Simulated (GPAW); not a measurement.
Predicting one run from its neighbours: the energy against the cutoff, MgO (I4mm, 2 atoms in the cell)

```
MgO
1.0
    0.00000     2.09869     2.09869
    2.09869     0.00000     2.09869
    2.09869     2.09869     0.00000
Mg O
1 1
Direct
  0.01191   0.01191   0.98809
  0.50000   0.50000   0.50000
```

Level of theory: PBE, GPAW PAW datasets PBE (gpaw-data 1.0.1) (plane waves; GPAW 25.7.0).

Base settings: mode = pw; ecut = 900 eV; xc = PBE; kpts = 4 4 4; mesh shift (steps) = 0 0 0; occupations.name = fermi-dirac; occupations.width = 0.02 eV; nbands = -6; convergence.bands = -4; symmetry.symmorphic = false.

The last step of the ladder, which sets the zero, is ecut = 2160 eV.

The starting cell has typed, rounded lattice constants, without a prior relaxation at this level. Its lattice was rescaled by up to half a per cent. One atom was moved a little off its site on purpose.

An empirical form for the window shown: the miss falls exponentially with the largest wave vector, which goes as √cutoff: ln(ΔF) = a + b·√cutoff.

| ecut | √cutoff (√eV) | F less the last step's (meV/atom) | ln of it |
|---|---|---|---|
| 405 eV | 20.125 | 871.93 | 6.771 |
| 450 eV | 21.213 | 461.82 | 6.135 |
| 495 eV | 22.249 | ? | ? |
| 540 eV | 23.238 | 111.96 | 4.718 |
| 630 eV | 25.100 | 25.47 | 3.238 |

Question: Fit the line to the 4 rows given and predict the withheld one.

Answer: Means: x̄ = 22.419, ȳ = 5.2155. Σ(x − x̄)(y − ȳ) = -10.39 and Σ(x − x̄)² = 14.58, so b = -0.7126 and a = ȳ − b·x̄ = 21.191; ΔF halves for each 0.97 in √cutoff. The largest residual of the fitted rows is 0.086. At x = 22.249 the line gives 5.336, that is 208 meV/atom. The run gave 233.28 meV/atom, a miss of 25.28 meV/atom (11 %). The table is a window of a longer ladder. The rows were chosen because the form fits them, the withheld one included, so this shows the method and is no test of the form.

Left out of this page: 10 runs of the series outside the window shown, repeating another row's setting, or not comparable.
